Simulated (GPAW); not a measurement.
Several settings converged on a (110) slab of CdS (cut from a parent of space group no. 216; 8 atoms in the cell)

```xyz
8
Lattice="5.7909 0.0000 0.0000 0.0000 4.0948 0.0000 0.0000 0.0000 20.1421" Properties=species:S:1:pos:R:3 pbc="T T T"
Cd     0.0000     1.0237     9.0474
Cd     2.8954     3.0711     7.0000
Cd     0.0000     1.0237    13.1421
Cd     2.8954     3.0711    11.0948
S      1.4477     1.0237     7.0000
S      4.3432     3.0711     9.0474
S      1.4477     1.0237    11.0948
S      4.3432     3.0711    13.1421
```

Base method: PBE, GPAW PAW datasets PBE (gpaw-data 1.0.1) (plane waves; GPAW).

Base settings: mode = pw; ecut = 550 eV; xc = PBE; kpts = 2 3 1; mesh shift (steps) = 0 0 0; occupations.name = fermi-dirac; occupations.width = 0.02 eV; nbands = -16; convergence.density = 1e-05 e/electron; symmetry.symmorphic = false.

The count of work is k-points × plane waves × bands × iterations; it is no time. Core times come from one kind of shared machine, to one figure; runs under 30 s give none.

**The vacuum**

Moved along: nbands, convergence.bands.

The mesh stays at the base's, so the ladder's end is converged at best in this setting alone.

Only quantities that move along the ladder and can be compared are tabulated; the gap is left out on so coarse a mesh.

| vacuum between outermost atoms (Å) | free energy less the last step's (meV/atom) | largest difference of a force vector from the last step's (eV/Å) | count of work / last | core time / last (rough) |
|---|---|---|---|---|
| 3.0 | -60.31 | 0.883 | 0.27 | 0.5 |
| 4.0 | -8.44 | 0.169 | 0.27 | 0.4 |
| 5.0 | -1.10 | 0.026 | 0.31 | 0.3 |
| 7.0 | -0.05 | 0.003 | 0.41 | 0.4 |
| 10.0 | 0.04 | 0.001 | 0.48 | 0.5 |
| 14.0 | 0.01 | 0.001 | 0.66 | 0.9 |
| 20.0 | 0.01 | 0.000 | 0.75 | 0.9 |
| 30.0 | 0.00 | 0.000 | 1.0 | 1 |

Smallest vacuum between outermost atoms (Å) that holds the forces within 0.02 eV/Å of the last step, with all finer ones: 7.0, at 0.41 of the last step's count of work and about 0.4 of the last step's time; the step before is off by 0.026 eV/Å.

Smallest vacuum between outermost atoms (Å) that holds the free energy within 5 meV/atom of the last step, with all finer ones: 5.0, at 0.31 of the last step's count of work and about 0.3 of the last step's time; the step before is off by 8.4 meV/atom.

**The k-point mesh**

Moved along: nbands, convergence.bands.

Only quantities that move along the ladder and can be compared are tabulated.

```csv
kpts,free energy less the last step's (meV/atom),largest difference of a force vector from the last step's (eV/Å),count of work / last,core time / last (rough)
1 2 1,96.78,0.280,0.100,0.2
2 3 1,16.30,0.030,0.20,0.3
3 3 1,15.41,0.029,0.19,0.3
4 5 1,0.96,0.003,0.43,0.5
5 7 1,0.08,0.001,0.60,0.6
6 8 1,0.00,0.000,1.0,1
```

Coarsest kpts that holds the free energy within 2 meV/atom of the last step, with all finer ones: 4 5 1, at 0.43 of the last step's count of work; the step before is off by 15 meV/atom.

Coarsest kpts that holds the forces within 0.02 eV/Å of the last step, with all finer ones: 4 5 1, at 0.43 of the last step's count of work; the step before is off by 0.029 eV/Å.

Two neighbours can agree and both be off: 2 3 1 and 3 3 1 differ by 0.88 meV/atom in the free energy, yet lie about 15 meV/atom from the last step.

**The plane-wave cutoff**

Moved along: nbands, convergence.bands.

The mesh stays at the base's, so the ladder's end is converged at best in this setting alone.

Only quantities that move along the ladder and can be compared are tabulated; the gap is left out on so coarse a mesh.

| ecut | free energy less the last step's (meV/atom) | count of work / last | core time / last (rough) |
|---|---|---|---|
| 275 eV | 276.47 | 0.12 | 0.2 |
| 330 eV | 177.09 | 0.15 | 0.3 |
| 385 eV | 79.25 | 0.18 | 0.2 |
| 470 eV | 15.28 | 0.27 | 0.4 |
| 550 eV | 4.43 | 0.37 | 0.5 |
| 660 eV | 2.28 | 0.41 | 0.6 |
| 1100 eV | 0.00 | 1.0 | 1 |

State of the free energy at the end of the ladder: still drifting one way, by 4.4 meV/atom over the last two steps, so the last step is no safe reference.

On the base run: the starting cell has typed, rounded lattice constants, without a prior relaxation at this level. The slab is cut from that crystal, and its faces are unrelaxed. Its lattice was rescaled by up to half a per cent. Spin polarisation is off, though cut faces can carry moments.

Left out of this page: 1 run of the series outside the window shown, repeating another row's setting, or not comparable.
